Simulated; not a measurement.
# Response to strain in MoS2

Take MoS₂ in the 3R-MoS2 type structure (space group R3m, No. 160; layered, stacked along the Cartesian z axis) as the base.

```yaml
crystal:
  lattice:
    - [1.57661, 0.91026, 5.99789]
    - [-1.57661, 0.91026, 5.99789]
    - [0.00000, -1.82051, 5.99789]
  atoms:
    - { symbol: Mo, position: [0.00002, 0.00002, 0.00002] }
    - { symbol: S, position: [0.75353, 0.75353, 0.75353] }
    - { symbol: S, position: [0.57975, 0.57975, 0.57975] }
```

Cartesian axes are those of the cell as printed.

Strains are applied to the cell and any free atomic positions relax.

Level of theory: PBE-D3(BJ), without spin-orbit coupling, earlier PAW set.

Candidates:
(a) uniaxial strain ε_xx = +1.05 %
(b) uniaxial strain ε_zz = −0.23 %
(c) isotropic strain −4.11 %

Before the change:

```
Item       Result
--------  -------
Band gap  0.77 eV
```

Task: Order them by band gap, highest first.

Result: (a) uniaxial strain ε_xx = +1.05 % (0.78 eV), (b) uniaxial strain ε_zz = −0.23 % (0.76 eV), (c) isotropic strain −4.11 % (0.44 eV)

No phonon test of stability was made.
